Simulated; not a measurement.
A periodic model of amorphous Al46O73H2 on silicon (001): The first 72 atoms are the crystal; the cell repeats, so the film has two interfaces. The lateral cell is the crystal's; the film's thickness and make-up were set by hand, and it can trade atoms with the crystal's faces. No test for moments was run.

The film was packed at random, melted and quenched by ab initio MD while the crystal's atoms were held, annealed with the faces free, and all was then relaxed with DFT. The hot cell started wider than the set density and was brought back towards it in steps. It is a model cell: composition and starting density were chosen by hand. No dispersion term was used.

```
CELL_PARAMETERS angstrom
     10.94000     0.00000     0.00000
      0.00000    10.94000     0.00000
      0.00000     0.00000    24.27299
ATOMIC_POSITIONS crystal
  Si 0.98466 0.04430 0.01122
  Si 0.26188 0.28582 0.01596
  Si 0.94929 0.54548 0.02685
  Si 0.23758 0.74964 0.01708
  Si 0.51978 0.99320 0.00578
  Si 0.76634 0.24101 0.01503
  Si 0.52155 0.49131 0.01853
  Si 0.79309 0.70272 0.01350
  Si 0.12896 0.14702 0.06669
  Si 0.39845 0.37236 0.07781
  Si 0.12403 0.61773 0.07332
  Si 0.38503 0.87264 0.06389
  Si 0.62669 0.12334 0.06780
  Si 0.86688 0.37985 0.07572
  Si 0.63228 0.62899 0.07151
  Si 0.88352 0.87616 0.06030
  Si 0.00112 0.25827 0.12748
  Si 0.25393 0.00419 0.11921
  Si 0.00383 0.75591 0.12473
  Si 0.25385 0.49454 0.12774
  Si 0.50982 0.23943 0.13139
  Si 0.75331 0.99430 0.12078
  Si 0.50084 0.75214 0.12513
  Si 0.74245 0.50078 0.13138
  Si 0.12585 0.37592 0.18500
  Si 0.37337 0.11890 0.18236
  Si 0.12753 0.88213 0.17983
  Si 0.37384 0.62758 0.18169
  Si 0.62353 0.37337 0.18698
  Si 0.87280 0.12533 0.17895
  Si 0.62616 0.87649 0.18044
  Si 0.87571 0.62911 0.18208
  Si 0.99726 0.00350 0.23597
  Si 0.24891 0.24671 0.23836
  Si 0.99690 0.50069 0.23953
  Si 0.24784 0.75243 0.23790
  Si 0.49943 0.99605 0.23856
  Si 0.75097 0.24815 0.23996
  Si 0.49394 0.49963 0.23880
  Si 0.74736 0.75239 0.23768
  Si 0.12066 0.12532 0.29363
  Si 0.36966 0.37464 0.29432
  Si 0.11931 0.62706 0.29467
  Si 0.37635 0.87046 0.29555
  Si 0.61901 0.12714 0.29462
  Si 0.87233 0.37389 0.29759
  Si 0.62226 0.62362 0.29298
  Si 0.86747 0.88325 0.29291
  Si 0.99518 0.24348 0.35300
  Si 0.24610 0.99858 0.34769
  Si 0.98678 0.75298 0.34727
  Si 0.24393 0.49591 0.35030
  Si 0.49383 0.25307 0.35126
  Si 0.74261 0.00688 0.35202
  Si 0.49983 0.74116 0.35228
  Si 0.73972 0.50056 0.35217
  Si 0.11999 0.36994 0.40779
  Si 0.36495 0.12773 0.40544
  Si 0.11693 0.87374 0.40030
  Si 0.36749 0.61797 0.40859
  Si 0.61115 0.37916 0.41045
  Si 0.86840 0.12456 0.41139
  Si 0.62452 0.87138 0.40677
  Si 0.85624 0.63702 0.40566
  Si 0.98550 0.97380 0.45858
  Si 0.25187 0.25549 0.46647
  Si 0.02163 0.53866 0.44703
  Si 0.24240 0.75515 0.45712
  Si 0.46579 0.97234 0.45334
  Si 0.74223 0.26346 0.46501
  Si 0.45775 0.47303 0.47038
  Si 0.73119 0.74808 0.47148
  Al 0.69816 0.94119 0.90623
  Al 0.24597 0.70447 0.55715
  Al 0.07503 0.02054 0.78241
  Al 0.91339 0.91253 0.71190
  Al 0.03872 0.65268 0.85372
  Al 0.68822 0.19157 0.74676
  Al 0.24207 0.17559 0.59658
  Al 0.02640 0.56660 0.54392
  Al 0.53974 0.66393 0.56111
  Al 0.82984 0.07546 0.60519
  Al 0.96601 0.67150 0.65074
  Al 0.38162 0.29863 0.89668
  Al 0.93739 0.44457 0.93997
  Al 0.21061 0.26709 0.71274
  Al 0.64777 0.20137 0.86077
  Al 0.39349 0.51586 0.71230
  Al 0.85278 0.34414 0.57190
  Al 0.35754 0.03192 0.66834
  Al 0.13372 0.92030 0.63922
  Al 0.37844 0.06207 0.93496
  Al 0.10468 0.50462 0.75018
  Al 0.94009 0.13426 0.89944
  Al 0.58348 0.34020 0.65087
  Al 0.44573 0.56917 0.84682
  Al 0.77464 0.47923 0.69631
  Al 0.94511 0.17984 0.68452
  Al 0.22597 0.14373 0.83492
  Al 0.32703 0.87359 0.84055
  Al 0.69479 0.74530 0.67757
  Al 0.11441 0.43108 0.62973
  Al 0.36000 0.91316 0.55199
  Al 0.88774 0.84596 0.85015
  Al 0.45169 0.80942 0.72405
  Al 0.74593 0.62280 0.88520
  Al 0.39605 0.39020 0.57978
  Al 0.61627 0.90940 0.79737
  Al 0.09519 0.37418 0.86562
  Al 0.33321 0.52089 0.96679
  Al 0.12839 0.90109 0.92838
  Al 0.03299 0.08513 0.54133
  Al 0.87440 0.32775 0.80024
  Al 0.64078 0.01842 0.67684
  Al 0.61903 0.45316 0.78539
  Al 0.89385 0.82874 0.53134
  Al 0.56788 0.12695 0.55512
  Al 0.65743 0.38127 0.95294
  O  0.77032 0.89432 0.67627
  O  0.63245 0.92559 0.97078
  O  0.13201 0.84409 0.99502
  O  0.85509 0.98079 0.89386
  O  0.20213 0.85475 0.57848
  O  0.70661 0.83150 0.84890
  O  0.05209 0.51856 0.89445
  O  0.61687 0.66738 0.49809
  O  0.04483 0.54166 0.68176
  O  0.98370 0.43527 0.58392
  O  0.61263 0.56619 0.84630
  O  0.61299 0.77897 0.73946
  O  0.34158 0.88534 0.47577
  O  0.16838 0.57724 0.58570
  O  0.12161 0.62458 0.79442
  O  0.90623 0.19014 0.56221
  O  0.55679 0.29432 0.90536
  O  0.79683 0.37220 0.50600
  O  0.37987 0.67365 0.70843
  O  0.24276 0.43029 0.72205
  O  0.19208 0.18252 0.52167
  O  0.94714 0.69336 0.57618
  O  0.05128 0.04001 0.94733
  O  0.82016 0.63525 0.68285
  O  0.04915 0.80696 0.88092
  O  0.49809 0.99668 0.52076
  O  0.75389 0.71220 0.94684
  O  0.61884 0.69448 0.62060
  O  0.66661 0.05276 0.60395
  O  0.31023 0.18656 0.66931
  O  0.79235 0.45819 0.77312
  O  0.60363 0.19462 0.68591
  O  0.37624 0.13543 0.86764
  O  0.61853 0.45048 0.70988
  O  0.28913 0.92957 0.91080
  O  0.05254 0.11590 0.84382
  O  0.36388 0.71289 0.86159
  O  0.49250 0.94768 0.68188
  O  0.45068 0.88538 0.79337
  O  0.75611 0.38244 0.63256
  O  0.35743 0.04983 0.59362
  O  0.21136 0.96175 0.81197
  O  0.61828 0.28432 0.79766
  O  0.51424 0.27061 0.58552
  O  0.44215 0.43835 0.64883
  O  0.84648 0.23515 0.74036
  O  0.23556 0.30443 0.85897
  O  0.19242 0.16494 0.76519
  O  0.67387 0.03081 0.75305
  O  0.81349 0.22345 0.85445
  O  0.25002 0.92661 0.68867
  O  0.28514 0.67412 0.96016
  O  0.24095 0.34512 0.59773
  O  0.94218 0.90057 0.78446
  O  0.45137 0.48990 0.78251
  O  0.46656 0.51549 0.54017
  O  0.61449 0.04364 0.86214
  O  0.87325 0.14093 0.98538
  O  0.06789 0.29366 0.67535
  O  0.21702 0.41192 0.98359
  O  0.02893 0.38558 0.79625
  O  0.87715 0.67563 0.84741
  O  0.35847 0.35560 0.49465
  O  0.91508 0.95450 0.57677
  O  0.77968 0.46872 0.91467
  O  0.32920 0.21384 0.96123
  O  0.99360 0.29914 0.91292
  O  0.11264 0.07433 0.60797
  O  0.66008 0.16813 0.50071
  O  0.40407 0.75439 0.56648
  O  0.01155 0.04500 0.71423
  O  0.01597 0.81952 0.67083
  O  0.38265 0.47050 0.89809
  H  0.33145 0.70463 0.90151
  H  0.12203 0.62939 0.42930
```

Computed with PBE, scalar-relativistic without spin-orbit coupling (plane waves to 420 eV, PAW). Sampling: a 2×2×1 Γ-centred mesh; Fermi-Dirac width 0.05 eV; no spin polarisation. On the 2D mesh stress components reach 1.4 GPa and force components 0.09 eV/Å. The crystal spans z = 0.1 to 11.4 Å (c = 24.3 Å).

The quench (nominally 520 K/ps over its main leg) was far faster than any real one, so the model tends to hold more defects than a real film. A cell of this size samples the disorder only roughly.

log10 of the states by slice (weights in the atoms' Voronoi cells, binned by the atoms' height, so slices without atoms are blank; states per eV and 1 Å slice, plus 0.01; Gaussian width 0.15 eV), x = z in Å, y = E - EF in eV:

```
|887899099878776676667777|
|887888088878776576556677|
|887888088878676576556666|
|887888088878666576556666|
|887888088878665565556666|
|887788088877665565446666|
|786788088867665565545566|
|776677077767654464445555|
|565566066656443343334334|
|343455055533211010001112|
|121233033312000000000000|
|000000000000000000000000|
|331233033314310000000011|
|664566066647632010001244|
|775676076657642011002455|
|875677076756554142113466|
|886778077867666264223566|
|887888088877666365223566|
|887788088877665253113566|
|887788088877664132113566|
|887888088877664131123567|
|887888089977664142344567|
|787888088877665265676667|
|787888088877767488777667|
|787888088877878689788877|
|787788088877879788899878|
|786788088867889688889978|
|776788088868899798989979|
|776788088868899798989979|
|776677077768899899989979|
|775676077768899899989989|
|775666067768899799889989|
|775666067768899899989978|
|775666067768899899889978|
|775677077768899799889978|
|775677077768899799889978|
```
Scale: ten equal steps from -2.000 (start of '0') to 1.098 (end of '9'), in the order '0123456789'; x runs from 0.506 to 23.8, y from -6.00 (bottom) to 2.75 (top).

Summed from the Fermi level, the states in the middle of each layer pass 0.03 per atom at these energies. Crystal: -0.6 and +0.8 eV; film: -2.8 and +1.4 eV. So the film's filled states set in 2.2 eV below the crystal's and its empty ones 0.6 eV above (a negative value turns the sense). These are onsets in a thin model, which defect states and tails can set, and only a guide to the band offsets. Semilocal gaps of insulators fall short by up to several eV, and these onsets with them.
